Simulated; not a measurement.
Start of a relaxation of (Ge)11/(AlAs)1 zinc blende (110) superlattice on GaAs (the substrate's cell is 0.1 % off cubic on its mesh, so the two in-plane strains differ):

```yaml
crystal:
  lattice:
    - [4.06417, 0.00000, 0.00000]
    - [0.00000, 5.74176, 0.00000]
    - [0.00000, 0.00000, 24.43908]
  atoms:
    - { symbol: Ge, position: [0.00000, 0.00000, 0.00000] }
    - { symbol: Ge, position: [0.50000, 0.25000, 0.00000] }
    - { symbol: Ge, position: [0.50000, 0.50000, 0.08339] }
    - { symbol: Ge, position: [0.00000, 0.75000, 0.08339] }
    - { symbol: Ge, position: [0.00000, 0.00000, 0.16679] }
    - { symbol: Ge, position: [0.50000, 0.25000, 0.16679] }
    - { symbol: Ge, position: [0.50000, 0.50000, 0.25018] }
    - { symbol: Ge, position: [0.00000, 0.75000, 0.25018] }
    - { symbol: Ge, position: [0.00000, 0.00000, 0.33358] }
    - { symbol: Ge, position: [0.50000, 0.25000, 0.33358] }
    - { symbol: Ge, position: [0.50000, 0.50000, 0.41697] }
    - { symbol: Ge, position: [0.00000, 0.75000, 0.41697] }
    - { symbol: Ge, position: [0.00000, 0.00000, 0.50037] }
    - { symbol: Ge, position: [0.50000, 0.25000, 0.50037] }
    - { symbol: Ge, position: [0.50000, 0.50000, 0.58376] }
    - { symbol: Ge, position: [0.00000, 0.75000, 0.58376] }
    - { symbol: Ge, position: [0.00000, 0.00000, 0.66716] }
    - { symbol: Ge, position: [0.50000, 0.25000, 0.66716] }
    - { symbol: Ge, position: [0.50000, 0.50000, 0.75055] }
    - { symbol: Ge, position: [0.00000, 0.75000, 0.75055] }
    - { symbol: Ge, position: [0.00000, 0.00000, 0.83395] }
    - { symbol: Ge, position: [0.50000, 0.25000, 0.83395] }
    - { symbol: Al, position: [0.50000, 0.50000, 0.91697] }
    - { symbol: As, position: [0.00000, 0.75000, 0.91697] }
```

Calculation: PBE (plane waves to 420 eV, PAW). No spin–orbit coupling. Its k-point mesh 8×6×2, Fermi–Dirac width 0.01 eV.

Held fixed: cell quantities a, b, angles; free forces relaxed under 0.02 eV/Å.

Q: What does it relax into, and how much energy is released?

A: The energy falls by 0.045 eV, and the end has space group Pmm2, which the start had and the run cannot lower.

```yaml
crystal:
  lattice:
    - [4.06417, 0.00000, 0.00000]
    - [0.00000, 5.74176, 0.00000]
    - [0.00000, 0.00000, 24.51783]
  atoms:
    - { symbol: Ge, position: [0.00000, 0.00923, 0.00230] }
    - { symbol: Ge, position: [0.50000, 0.25917, 0.99961] }
    - { symbol: Ge, position: [0.50000, 0.49421, 0.08453] }
    - { symbol: Ge, position: [0.00000, 0.74470, 0.08359] }
    - { symbol: Ge, position: [0.00000, 0.99678, 0.16680] }
    - { symbol: Ge, position: [0.50000, 0.24730, 0.16776] }
    - { symbol: Ge, position: [0.50000, 0.49648, 0.25077] }
    - { symbol: Ge, position: [0.00000, 0.74712, 0.25023] }
    - { symbol: Ge, position: [0.00000, 0.99649, 0.33362] }
    - { symbol: Ge, position: [0.50000, 0.24721, 0.33385] }
    - { symbol: Ge, position: [0.50000, 0.49639, 0.41697] }
    - { symbol: Ge, position: [0.00000, 0.74715, 0.41697] }
    - { symbol: Ge, position: [0.00000, 0.99649, 0.50033] }
    - { symbol: Ge, position: [0.50000, 0.24721, 0.50010] }
    - { symbol: Ge, position: [0.50000, 0.49648, 0.58318] }
    - { symbol: Ge, position: [0.00000, 0.74712, 0.58371] }
    - { symbol: Ge, position: [0.00000, 0.99678, 0.66715] }
    - { symbol: Ge, position: [0.50000, 0.24730, 0.66619] }
    - { symbol: Ge, position: [0.50000, 0.49421, 0.74942] }
    - { symbol: Ge, position: [0.00000, 0.74470, 0.75036] }
    - { symbol: Ge, position: [0.00000, 0.00923, 0.83165] }
    - { symbol: Ge, position: [0.50000, 0.25917, 0.83433] }
    - { symbol: Al, position: [0.50000, 0.51376, 0.91697] }
    - { symbol: As, position: [0.00000, 0.76532, 0.91697] }
```
